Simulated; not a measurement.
A structure of AlN 2H with hex-I2 stacking, 14 layers off equilibrium:

```
CELL_PARAMETERS angstrom
      3.13023     0.00000     0.00000
     -1.56512     2.71086     0.00000
      0.00000     0.00000    35.12678
ATOMIC_POSITIONS crystal
  Al 0.00000 0.00000 0.00000
  N  0.00000 0.00000 0.05357
  Al 0.33333 0.66667 0.07143
  N  0.33333 0.66667 0.12500
  Al 0.00000 0.00000 0.14286
  N  0.00000 0.00000 0.19643
  Al 0.33333 0.66667 0.21429
  N  0.33333 0.66667 0.26786
  Al 0.00000 0.00000 0.28571
  N  0.00000 0.00000 0.33929
  Al 0.33333 0.66667 0.35714
  N  0.33333 0.66667 0.41071
  Al 0.66667 0.33333 0.42857
  N  0.66667 0.33333 0.48214
  Al 0.00000 0.00000 0.50000
  N  0.00000 0.00000 0.55357
  Al 0.66667 0.33333 0.57143
  N  0.66667 0.33333 0.62500
  Al 0.00000 0.00000 0.64286
  N  0.00000 0.00000 0.69643
  Al 0.66667 0.33333 0.71429
  N  0.66667 0.33333 0.76786
  Al 0.00000 0.00000 0.78571
  N  0.00000 0.00000 0.83929
  Al 0.66667 0.33333 0.85714
  N  0.66667 0.33333 0.91071
  Al 0.33333 0.66667 0.92857
  N  0.33333 0.66667 0.98214
```

Method: PBE (plane waves to 420 eV, PAW). Scalar-relativistic, without spin–orbit coupling. Its k-point mesh 9×9×1, Fermi–Dirac width 0.01 eV.

### Question
What forces act on the atoms (eV/Å, in the order given), and what is the pressure?

### Answer
| atom | Fx | Fy | Fz |
|---|---|---|---|
| Al1 | 0.000 | 0.000 | -0.186 |
| N2 | 0.000 | 0.000 | 0.363 |
| Al3 | 0.000 | 0.000 | -0.365 |
| N4 | 0.000 | 0.000 | 0.362 |
| Al5 | 0.000 | 0.000 | -0.362 |
| N6 | 0.000 | 0.000 | 0.361 |
| Al7 | 0.000 | 0.000 | -0.361 |
| N8 | 0.000 | 0.000 | 0.360 |
| Al9 | 0.000 | 0.000 | -0.362 |
| N10 | 0.000 | 0.000 | 0.352 |
| Al11 | 0.000 | 0.000 | -0.528 |
| N12 | 0.000 | 0.000 | 0.351 |
| Al13 | 0.000 | 0.000 | -0.348 |
| N14 | 0.000 | 0.000 | 0.363 |
| Al15 | 0.000 | 0.000 | -0.186 |
| N16 | 0.000 | 0.000 | 0.363 |
| Al17 | 0.000 | 0.000 | -0.365 |
| N18 | 0.000 | 0.000 | 0.362 |
| Al19 | 0.000 | 0.000 | -0.362 |
| N20 | 0.000 | 0.000 | 0.361 |
| Al21 | 0.000 | 0.000 | -0.361 |
| N22 | 0.000 | 0.000 | 0.360 |
| Al23 | 0.000 | 0.000 | -0.362 |
| N24 | 0.000 | 0.000 | 0.352 |
| Al25 | 0.000 | 0.000 | -0.528 |
| N26 | 0.000 | 0.000 | 0.351 |
| Al27 | 0.000 | 0.000 | -0.348 |
| N28 | 0.000 | 0.000 | 0.363 |

Pressure: 0.31 GPa.
